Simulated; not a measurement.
# A computed series for Li: alloy series

Consider Li in the bcc (W type) structure (space group Im-3m, No. 229; a = 3.435 Å).

The other end (x = 1) is Na in the bcc (W type) structure (space group Im-3m, No. 229): 36.91 Å³/atom, gap zero.

Na replaces a fraction x of Li; each row is one arrangement (x, atoms in the cell, starting space group or random), fully relaxed.

Level of theory: PBE, no spin-orbit coupling.

Notes on the quantities. mixing energy: to 0.01 eV only: unlike meshes or grids.

```json
[
 {"case": "base", "mixing energy": "–", "density": "0.57 g/cm³", "shortest interatomic distance": "2.975 Å"},
 {"case": "x(Na) = 0.25, 4 atoms, P2/m", "mixing energy": "+0.04 eV/atom", "density": "0.75 g/cm³", "shortest interatomic distance": "2.969 Å"},
 {"case": "x(Na) = 0.333, 3 atoms, I4/mmm", "mixing energy": "+0.04 eV/atom", "density": "0.80 g/cm³", "shortest interatomic distance": "3.026 Å"},
 {"case": "x(Na) = 0.5, 4 atoms, P2_1/m", "mixing energy": "+0.05 eV/atom", "density": "0.87 g/cm³", "shortest interatomic distance": "3.141 Å"},
 {"case": "x(Na) = 0.75, 4 atoms, R-3m", "mixing energy": "+0.04 eV/atom", "density": "0.96 g/cm³", "shortest interatomic distance": "3.485 Å"},
 {"case": "x(Na) = 0.75, 4 atoms, Immm", "mixing energy": "[?]", "density": "0.96 g/cm³", "shortest interatomic distance": "[?]"}
]
```

Question: Complete the table.

Answer: 
- x(Na) = 0.75, 4 atoms, Immm, mixing energy: +0.03 eV/atom
- x(Na) = 0.75, 4 atoms, Immm, shortest interatomic distance: 3.356 Å

Each cell is one ordered arrangement of few atoms, which overstates ordering effects compared with a random alloy. No phonon test of stability was made. Under x(Na) = 0.333, 3 atoms, I4/mmm the cell changed shape so far that it is another structure.
